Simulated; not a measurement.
Worked example: self-consistent single point of a (001) slab of Al2Au (cut from a parent of space group no. 225; 6 atoms in the cell) in the unnamed code.

Level of theory: PBE, PAW files (plane waves; the unnamed code).

The change in words: lattice scaled in the plane by 0.98. Reference geometry:
```xyz
6
Lattice="4.2222 0.0000 0.0000 -4.2222 4.2222 0.0000 0.0000 0.0000 20.5035" Properties=species:S:1:pos:R:3 pbc="T T T"
Al     2.1111     0.0000    11.0024
Al     0.0000     2.1111    11.0024
Al     0.0000     2.1111     8.0000
Al     2.1111     0.0000     8.0000
Au     0.0000     0.0000    12.5035
Au     2.1111     2.1111     9.5012
```

Reference input (self-consistent single point, DFT, PBE, plane waves, PAW files): kpoints.mp_grid.grid = 10 10 1; hamiltonian.xc = pbe; hamiltonian.pseudopotentials = {kind: paw} (the program's default PAW files); scf.occupations.method = fermi_dirac; scf.occupations.width = 0.1 eV. This run's input differs from it in these lines:

Unnamed-code input:
```diff
@@ -2,12 +2,12 @@
   lattice:
-    - [4.222166, 0.000000, 0.000000]
-    - [-4.222166, 4.222166, 0.000000]
+    - [4.137723, 0.000000, 0.000000]
+    - [-4.137723, 4.137723, 0.000000]
     - [0.000000, 0.000000, 20.503500]
   atoms:
-    - { symbol: Al, position_ang: [2.111083, 0.000000, 11.002404] }
-    - { symbol: Al, position_ang: [0.000000, 2.111083, 11.002404] }
-    - { symbol: Al, position_ang: [0.000000, 2.111083, 7.999994] }
-    - { symbol: Al, position_ang: [2.111083, 0.000000, 7.999994] }
+    - { symbol: Al, position_ang: [2.068862, 0.000000, 11.002404] }
+    - { symbol: Al, position_ang: [0.000000, 2.068862, 11.002404] }
+    - { symbol: Al, position_ang: [0.000000, 2.068862, 7.999994] }
+    - { symbol: Al, position_ang: [2.068862, 0.000000, 7.999994] }
     - { symbol: Au, position_ang: [0.000000, 0.000000, 12.503506] }
-    - { symbol: Au, position_ang: [2.111083, 2.111083, 9.501199] }
+    - { symbol: Au, position_ang: [2.068862, 2.068862, 9.501199] }
 kpoints:
```

The program printed (abridged):

```
SCF iter   1: F=—  HF=-28454.174306 eV  |F-HF|=—  |Δ(HF+E_count)|=         —  Δρ=4.63e-2  dr2=1.31e1  ethr=3.10e-3  ⟨swp⟩=11.7  Hψ=3857  notcnv=0
all-band conjugate gradients solve this SCF's bands
preconditioner: auto → LDOS
SCF iter   2: F=—  HF=-28453.417673 eV  |F-HF|=—  |Δ(HF+E_count)|=   7.57e-1  Δρ=3.64e-2  dr2=7.32e0  ethr=3.10e-3  ⟨swp⟩=4.0  Hψ=1990  notcnv=0
   [... lines left out ...]
SCF iter   6: F=—  HF=-28451.702551 eV  |F-HF|=—  |Δ(HF+E_count)|=   4.55e-4  Δρ=1.18e-4  dr2=9.40e-5  ethr=2.12e-6  ⟨swp⟩=2.2  Hψ=946  notcnv=0
SCF iter   7: F=—  HF=-28451.702589 eV  |F-HF|=—  |Δ(HF+E_count)|=   3.86e-5  Δρ=4.12e-5  dr2=9.76e-6  ethr=1.88e-7  ⟨swp⟩=2.0  Hψ=1013  notcnv=0
SCF iter   8: F=—  HF=-28451.702590 eV  |F-HF|=—  |Δ(HF+E_count)|=   5.75e-7  Δρ=1.15e-5  dr2=6.54e-7  ethr=1.95e-8  ⟨swp⟩=2.6  Hψ=1309  notcnv=0
SCF iter   9: F=-28451.702590 eV  HF=-28451.702590 eV  |F-HF|=2.17e-8  |Δ(HF+E_count)|=   3.85e-7  Δρ=2.95e-6  dr2=6.63e-8  ethr=2.00e-10  ⟨swp⟩=11.3  Hψ=3333  notcnv=0
SCF 1 converged in 9 iterations: F = -28451.702590 eV  dr2 = 6.63e-8
Free energy (F): -28451.702590 eV
Internal energy: -28451.613564 eV  (E = F + TS)
E sigma→0 (E₀):  -28451.658077 eV
Entropy (-TS):   -0.089026 eV (-14.838 meV/atom)
Fermi energy:    0.603221 eV
--- Forces (eV/Å), atoms counted from 1 ---
  atom   1  Al     0.00000000     0.00000000     0.61111965
  atom   2  Al    -0.00000000     0.00000000     0.61111965
  atom   3  Al     0.00000000     0.00000000    -0.51391185
  atom   4  Al     0.00000000    -0.00000000    -0.51391185
  atom   5  Au     0.00000000     0.00000000    -0.44708545
  atom   6  Au    -0.00000000    -0.00000000     0.25271282
--- Stress (GPa, compression-positive) ---
        1.261702       0.000000       0.000000
        0.000000       1.261702       0.000000
        0.000000       0.000000       0.929060
  P = ⅓ Tr σ = 1.1508 GPa (11.508 kbar)
  The stress holds the Pulay correction. Without it, at fixed plane waves, as pw.x and ABINIT print it: P = 1.1390 GPa
```

The run converged in 9 iterations. Against the reference run the free energy rises by 8.9 meV/atom and the largest force goes from 0.800 to 0.611 eV/Å.

The starting cell comes from a database of computed structures (which also holds hypothetical and non-ambient phases and stackings), without a prior relaxation at this level. The slab is cut from that crystal, and its faces are unrelaxed. Its lattice was rescaled in the plane by a random factor within 2.5 % of one. For this run, on top of that: lattice scaled in the plane by 0.98. Spin-orbit coupling is off. The two faces of this cut differ, and no dipole correction was used.
